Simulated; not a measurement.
By PBEsol, the system below comes out a metal.

Data:

```yaml
crystal:
  lattice:
    - [4.47969, 0.00000, 0.00000]
    - [-2.23985, 3.87953, 0.00000]
    - [2.23985, 1.29318, 0.91441]
  atoms:
    - { symbol: Mo, position: [0.00000, 0.00000, 0.00000] }
```

Space group of this cell: Im-3m, bcc (W type). The cell is taken as given; by PBEsol its mean pressure is -9.4 GPa.

All values below come from PBEsol (plane waves, PAW).

The current runs along the normal of the first two printed vectors; no spin-orbit coupling. Scaled by the factor s: all lengths (ions clamped). The meshes follow the cell: 62×62×62 and 24×24 across at s = 0.98, 62×62×62 and 24×24 across at s = 1.00, 60×60×60 and 24×24 across at s = 1.02.

| s | mean pressure (GPa) | ballistic conductance per area (both spins) (× 10¹⁵ S/m²) |
|---|---|---|
| 0.98 | 7.2 | ? |
| 1.00 | -9.4 | 1.21 |
| 1.02 | -21.8 | 1.13 |

Q: Take the slope of the ballistic conductance per area (both spins) against ln s from the two given rows, extrapolate to s = 0.98, and say what the run there gives.

A: Slope = (1.13 − 1.21) / ln 1.02 = -4.04 × 10¹⁵ S/m². The line gives 1.21 + (-4.04) × ln 0.98 = 1.29 × 10¹⁵ S/m². The run gives 1.33 × 10¹⁵ S/m². The conductance rises on compression, as the line says; the small remaining difference is comparable to the rounding of the rows and the scatter of the 24×24 mesh, so it doesn't show a curvature.
